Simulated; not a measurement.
A (0001) superlattice of 6 layers of CdSe and 6 of MgSe (both in the wurtzite type), in-plane lattice that of MgSe; the cell holds Cd6Se12Mg6 (MgSe held in this type, which need not be the stable form). The layers are 22.0 Å (CdSe) and 20.6 Å (MgSe) thick, and the averaged potential energy of an electron has a slope of -1.3 MV/cm × e in CdSe.

Level of theory: PBE (plane waves to 420 eV, PAW). No spin–orbit coupling. Its k-point mesh 9×9×1, Fermi–Dirac width 0.01 eV.

Problem. What slope does periodicity ask of MgSe, and what drop builds up across CdSe?

Solution. The potential must return over a period, so the slope in MgSe is −(-1.3) × 22.0 / 20.6 = +1.4 MV/cm × e if the steps at the two interfaces cancel; the supercell shows +1.5. The drop across CdSe is 0.29 eV.
